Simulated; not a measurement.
The parent structure is PbTiO₃ in the cubic perovskite structure (space group Pm-3m, No. 221).

```
PbTiO3
1.0
    3.96654     0.00000     0.00000
    0.00000     3.96654     0.00000
    0.00000     0.00000     3.96654
Pb Ti O
1 1 3
Cartesian
  0.00000   0.00000   0.00000
  1.98327   1.98327   1.98327
  0.00000   1.98327   1.98327
  1.98327   1.98327   0.00000
  1.98327   0.00000   1.98327
```

Cartesian axes are those of the cell as printed.

All numbers come from PBE, without spin-orbit coupling, earlier PAW set.

Modification: the cell is compressed by 1.19 % along z with no lateral relaxation, atoms relaxed at fixed cell.

What does the calculation give for the stress and energy relative to the base after the change?

The stress (xx, yy, zz, yz, xz, xy; compression positive) is (1.45, 1.45, 3.59, 0.00, 0.00, 0.00) GPa; the energy goes up by 1.6 meV/atom.

The cells carry an imposed strain or load. No phonon test of stability was made. The final runs are not spin-polarised. Many cubic perovskites are stable only at high temperature; tilts and polar distortions were not tested. This is not the structure that PbTiO3 has at room temperature and ambient pressure.
